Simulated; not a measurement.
Consider C in the diamond structure (space group Fd-3m, No. 227; a = 3.554 Å).

Level of theory: PBEsol (PAW, spin-orbit coupling left out).

One change was made to it. Results:

The band gap changes from 4.03 eV to zero; the density falls by 0.42 g/cm³ to 3.14 g/cm³; the mixing energy is -0.12 eV/atom (to 0.01 eV only: unlike meshes or grids); the deviation of the volume from the linear (Vegard-type) interpolation is -7.1 %. Both are taken against carbon and boron in the diamond structure, which is hypothetical for boron, so the mixing energy says nothing about stability against real boron.

Problem. What was done to the base?
A. x(B) = 0.5, 6 atoms, I-4m2
B. x(B) = 0.375, 8 atoms, Cm
C. x(B) = 0.667, 6 atoms, P-3m1
D. x(B) = 0.75, 8 atoms, P-4m2
E. x(B) = 0.5, 4 atoms, R-3m

Solution. B, x(B) = 0.375, 8 atoms, Cm. For comparison, the band gap in the other runs: x(B) = 0.667, 6 atoms, P-3m1 gives zero; x(B) = 0.5, 4 atoms, R-3m gives zero; x(B) = 0.5, 6 atoms, I-4m2 gives zero; x(B) = 0.75, 8 atoms, P-4m2 gives zero.

The k-mesh was thinned below the usual density for a cell of low symmetry. These are small ordered cells, not random alloys; other orderings at the same x differ. Relaxations keep the symmetry of their start, so a distortion to a lower symmetry or another phase is not found. No spin polarisation for B3C5 (odd electron count) and the 6-atom cell of BC (odd electron count).
